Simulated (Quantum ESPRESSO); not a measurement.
Quantum ESPRESSO is run on Ca2As (P1, 6 atoms in the cell), and the run fails. The aim is a self-consistent single point with DFT, LDA (PZ), plane waves, GBRV 1.5 ultrasoft (LDA) pseudopotentials.

Cell that was meant: a = 8.4408 Å, b = 8.4408 Å, c = 8.4408 Å, α = 148.16°, β = 148.16°, γ = 45.64°.

Part of the input:

```fortran
  occupations = 'smearing'
  smearing = 'marzari-vanderbilt'
  degauss = 0.0073499
  input_dft = 'tb09'
/
&electrons
  conv_thr = 1.0d-10
```

Log, with long lists cut:

```
 %%%%%%%%%%%%%%%%%%%%%%%%%%%%%%%%%%%%%%%%%%%%%%%%%%%%%%%%%%%%%%%%%%%%%%%%%%%%%%
     Error in routine set_dft_from_name (2):
     libxc needed for this functional
 %%%%%%%%%%%%%%%%%%%%%%%%%%%%%%%%%%%%%%%%%%%%%%%%%%%%%%%%%%%%%%%%%%%%%%%%%%%%%%

     stopping ...
```

Problem. Read the log: what does the program object to, and what is the fix?

Solution. The fault is a functional that needs a library missing from this build. The functional is available through Libxc alone, and this build has none. To fix it, remove the `input_dft` line, so that the run uses the LDA of the pseudopotential files, as was meant. A build with Libxc would know the name, but the input would still ask for TB09 in place of LDA. The program stopped before any SCF iteration.

An input that runs soundly differs in these lines (not the only fix; some lines may just follow from the change or write a value another way):
```diff
-  input_dft = 'tb09'
```

With that input, the run converged in 13 iterations: free energy E − TS -5165.7648 eV; Fermi level (on the code's own zero) 6.97 eV; pressure -3.41 GPa; largest force (vector length) 0.643 eV/Å (DFT, LDA (PZ), plane waves, GBRV 1.5 ultrasoft (LDA) pseudopotentials).

On the sound input: the starting cell comes from a database of published, mostly measured structures (it also holds non-ambient and calculated ones), without a prior relaxation at this level. Its atoms were displaced at random from the sites of space group no. 139. With a pressure of about -3 GPa the cell is away from its equilibrium volume at this level. The run gives no clean gap (levels at the Fermi energy touch, overlap or are partly filled at this smearing), which alone does not show that the compound is a metal. Without a gap this mesh is coarse (it stands for a supercell whose shortest vector is 18 Å).
